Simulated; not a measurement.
Antifluorite Na₂S, treated with G0W0@PBEsol (hard PAW, contour deformation, complete-basis limit).

Numerical settings: largest k mesh 6×6×6 (not extrapolated in the mesh).

The cell has the measured lattice: a = 6.547 Å, b = 6.547 Å, c = 6.547 Å, α = 90.00°, β = 90.00°, γ = 90.00°.

Problem. Estimate the band gap that the calculation returns.

Solution. 
- band gap: 4.16 eV (direct)

Note: cell and atoms aren't relaxed at this level; the gap holds a correction of +0.19 eV to the complete basis.

Static lattice: no zero-point or thermal effects.

The result took around 2.7 core-hours (rough).

The program is a quantum-chemistry and plane-wave code.
